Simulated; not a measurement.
Response to strain in InP

Consider InP in the zinc blende structure (space group F-43m, No. 216).

```yaml
crystal:
  lattice:
    - [0.00000, 2.97976, 2.97976]
    - [2.97976, 0.00000, 2.97976]
    - [2.97976, 2.97976, 0.00000]
  atoms:
    - { symbol: In, position: [0.00000, 0.00000, 0.00000] }
    - { symbol: P, position: [0.25000, 0.25000, 0.25000] }
```

Cartesian axes are those of the cell as printed.

Strains are applied to the cell and any free atomic positions relax; under biaxial strain the out-of-plane vector relaxes too.

Calculations: DFT with PBE, PAW potentials and a 420 eV plane-wave cutoff, scalar-relativistic without spin-orbit coupling.

```tsv
variant	ratio −ε⊥/ε∥	shortest interatomic distance	band gap
base	–	2.581 Å	0.44 eV
biaxial strain −2.50 %, plane normal [111], relaxed out of plane	0.58	2.544 Å	0.51 eV
biaxial strain −2.08 %, plane normal [111], relaxed out of plane	0.57	2.550 Å	0.51 eV
biaxial strain −1.67 %, plane normal [111], relaxed out of plane	0.57	2.555 Å	0.50 eV
biaxial strain −1.25 %, plane normal [111], relaxed out of plane	0.56	2.561 Å	0.49 eV
biaxial strain −0.83 %, plane normal [111], relaxed out of plane	0.56	2.568 Å	0.48 eV
biaxial strain −0.42 %, plane normal [111], relaxed out of plane	–	?	0.46 eV
biaxial strain +0.42 %, plane normal [111], relaxed out of plane	–	2.582 Å	0.38 eV
biaxial strain +0.83 %, plane normal [111], relaxed out of plane	?	2.582 Å	0.33 eV
biaxial strain +2.50 %, plane normal [111], relaxed out of plane	0.54	2.586 Å	0.16 eV
```

**Question.** What belongs in the blanks?

**Answer.** 
- biaxial strain −0.42 %, plane normal [111], relaxed out of plane, shortest interatomic distance: 2.574 Å
- biaxial strain +0.83 %, plane normal [111], relaxed out of plane, ratio −ε⊥/ε∥: 0.55

Gaps are Kohn–Sham eigenvalue differences; semilocal functionals usually give less than the measured gap. Stability against distortions was not tested. The zero or small gap of InP under biaxial strain +2.50 %, plane normal [111], relaxed out of plane can change with the level of theory.
